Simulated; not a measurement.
# Li2NiO2 (space group P-3m1, No. 164; ferromagnetic; a cell from a computed database, its experimental status unchecked)

```yaml
crystal:
  lattice:
    - [3.13576, 0.00000, 0.00000]
    - [-1.56788, 2.71565, 0.00000]
    - [0.00000, 0.00000, 5.02960]
  atoms:
    - { symbol: Li, position: [0.33333, 0.66667, 0.85153] }
    - { symbol: Li, position: [0.66667, 0.33333, 0.14847] }
    - { symbol: Ni, position: [0.00000, 0.00000, 0.50000] }
    - { symbol: O, position: [0.66667, 0.33333, 0.73322] }
    - { symbol: O, position: [0.33333, 0.66667, 0.26678] }
```

Computed with an electronic-structure code, PBE, PAW, cutoff 420 eV, without spin-orbit coupling. Settings: 12×12×7 k-points, 0.05 eV Fermi–Dirac smearing.

- Volume per atom: 8.57 Å³
- Density: 4.05 g/cm³
- Band gap: 1.37 eV, indirect, k = (0, 1/4, -0.429) in the run's primitive reciprocal basis → H–A (56 % along)
- Magnetic state: ferromagnetic
- Total energy: -1477.157 eV/atom (σ→0; compares only within this code and set-up)

Stability against distortions was not tested. No Hubbard U is applied and the magnetic state is the run's own (Li2NiO2 ferromagnetic); other magnetic orders, which need larger cells, were not tried and can change the gap.
